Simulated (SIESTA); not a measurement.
Input and output of a self-consistent single point for the (001) slab of KBr (cut from a parent of space group no. 225; 8 atoms in the cell) (SIESTA).

Computed with GGA PBE, numerical atomic orbitals DZP, PseudoDojo PBE standard norm-conserving potentials (rewritten from UPF to PSML) (SIESTA 5.4.2).

```yaml
crystal:
  lattice:
    - [4.64357, 0.00000, 0.00000]
    - [-4.64357, 4.64357, 0.00000]
    - [0.00000, 0.00000, 23.85049]
  atoms:
    - { symbol: Br, position: [0.00000, 0.50000, 0.43117] }
    - { symbol: Br, position: [0.00000, 0.00000, 0.29350] }
    - { symbol: Br, position: [0.00000, 0.50000, 0.70651] }
    - { symbol: Br, position: [0.00000, 0.00000, 0.56883] }
    - { symbol: K, position: [0.00000, 0.00000, 0.43117] }
    - { symbol: K, position: [0.00000, 0.50000, 0.29350] }
    - { symbol: K, position: [0.00000, 0.00000, 0.70651] }
    - { symbol: K, position: [0.00000, 0.50000, 0.56883] }
```

Reference input (self-consistent single point, DFT, GGA PBE, numerical atomic orbitals DZP, PseudoDojo PBE standard norm-conserving potentials (rewritten from UPF to PSML)): XC.functional = GGA; XC.authors = PBE; potentials = PseudoDojo PBE standard; PAO.BasisSize = DZP; PAO.EnergyShift = 0.01 Ry; MeshCutoff = 350 Ry; kgrid.MonkhorstPack = 7 7 1; OccupationFunction = FD; ElectronicTemperature = 0.01 eV; MaxSCFIterations = 150; SCF.Mixer.Method = Pulay; SCF.Mixer.Weight = 0.1. This run's input differs from it in these lines:

```diff
@@ -34,4 +34,4 @@
 %block kgrid.MonkhorstPack
-    7   0   0  0.0
-    0   7   0  0.0
+    3   0   0  0.0
+    0   3   0  0.0
     0   0   1  0.0
```

The program printed (abridged):

```
        iscf     Eharris(eV)        E_KS(eV)     FreeEng(eV)     dDmax    Ef(eV) dHmax(eV)
   scf:    1    -5002.322347    -4992.184618    -4992.184618  0.533401 -2.839805  2.050404
   scf:    2    -4992.466986    -4992.328805    -4992.328805  0.018100 -2.917555  1.655494
   scf:    3    -4992.809906    -4992.632016    -4992.632016  0.082258 -3.336600  0.487757
   scf:    4    -4992.649040    -4992.644898    -4992.644898  0.023535 -3.512515  0.259098
   scf:    5    -4992.647101    -4992.647240    -4992.647240  0.009804 -3.517633  0.072941
   scf:    6    -4992.649097    -4992.648449    -4992.648449  0.010752 -3.554561  0.046226
   scf:    7    -4992.648288    -4992.648393    -4992.648393  0.003550 -3.519371  0.046573
   scf:    8    -4992.648623    -4992.648538    -4992.648538  0.002261 -3.537068  0.007799
   scf:    9    -4992.648546    -4992.648542    -4992.648542  0.000964 -3.532290  0.000817
   scf:   10    -4992.648542    -4992.648542    -4992.648542  0.000045 -3.532041  0.000410
SCF Convergence by DM+H criterion
max |DM_out - DM_in|         :     0.0000449505
max |H_out - H_in|      (eV) :     0.0004104076
SCF cycle converged after 10 iterations

Using DM_out to compute the final energy and forces

siesta: E_KS(eV) =            -4992.6485

siesta: E_KS - E_eggbox =     -4992.6485

siesta: Atomic forces (eV/Ang):
     1    0.000000   -0.000000   -0.012693
     2    0.000000   -0.000000   -0.176551
     3    0.000000    0.000000    0.176551
     4    0.000000   -0.000000    0.012693
     5    0.000000   -0.000000   -0.005890
     6   -0.000000    0.000000    0.043756
     7    0.000000   -0.000000   -0.043756
     8    0.000000   -0.000000    0.005890
   Tot    0.000000    0.000000   -0.000000
   Max    0.176551
   Res    0.052663    sqrt( Sum f_i^2 / 3N )
   Max    0.176551    constrained

   [... lines left out ...]
siesta: FreeEng =     -4992.648542
siesta: Cell volume =        514.281928 Ang**3
siesta:           3.49723672          2.07546830  kBar
   [... lines left out ...]
     1    -0.126078    7.126078  Br
     2    -0.189719    7.189719  Br
     3    -0.189719    7.189719  Br
     4    -0.126078    7.126078  Br
     5     0.055885    8.944115  K
     6     0.259911    8.740089  K
     7     0.259911    8.740089  K
     8     0.055885    8.944115  K
 Total    -0.000000

siesta: Electric dipole (a.u.)  =   -0.000000   -0.000000   -0.000000
siesta: Electric dipole (Debye) =   -0.000000   -0.000000   -0.000000
```

The run converged in 10 iterations. Against the reference run the free energy rises by 2.2 meV/atom, the largest force moves little (0.179 to 0.177 eV/Å) and the gap on the mesh moves little (4.364 to 4.357 eV).

The starting cell has typed, rounded lattice constants, without a prior relaxation at this level. The slab is cut from that crystal, and its faces are unrelaxed. Its lattice was rescaled by up to half a per cent. Spin polarisation is off, though cut faces can carry moments; a gap of a slab can lie between surface states. Values carry the incompleteness of an atom-centred basis. The basis of the alkali or alkaline-earth atoms may lack their empty d shell, which can raise the gap.

Cost on one core of a shared machine: roughly 50 s.
